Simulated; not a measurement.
Smallest direct gap on the k points sampled of zinc-blende InN (metastable phase) at several levels of theory

No measured value is used here.

```json
[
 {"level (code)": "B3LYP (VWN-RPA form)", "value (eV)": "0.67", "cell (Å³/atom)": "16.01"},
 {"level (code)": "HSE06+SOC", "value (eV)": "0.51", "cell (Å³/atom)": "15.44"},
 {"level (code)": "HSE06-D3(BJ)", "value (eV)": "0.59", "cell (Å³/atom)": "15.10"},
 {"level (code)": "LC-ωPBE", "value (eV)": "5.51", "cell (Å³/atom)": "14.95"},
 {"level (code)": "PBE0+SOC", "value (eV)": "1.08", "cell (Å³/atom)": "15.44"},
 {"level (code)": "r²SCAN0", "value (eV)": "1.33", "cell (Å³/atom)": "15.25"},
 {"level (code)": "r²SCANh", "value (eV)": "0.40", "cell (Å³/atom)": "15.46"},
 {"level (code)": "Hartree–Fock", "value (eV)": "7.02", "cell (Å³/atom)": "15.53"}
]
```

Computed values are for a static lattice. Levels without +SOC have no spin–orbit coupling; where heavier elements are present it shifts gaps, mostly down, and can invert bands.  Values are at the level's own relaxed cell; HSE06+SOC at a fixed cell, not relaxed at this level and not confirmed as the measured one; PBE0+SOC at a fixed cell, not relaxed at this level and not confirmed as the measured one. Cutoffs and k meshes differ between the levels. The program's density-functional and Hartree–Fock values are scalar-relativistic unless marked +SOC, with PAW data made under PBE.

The program is an electronic-structure code.
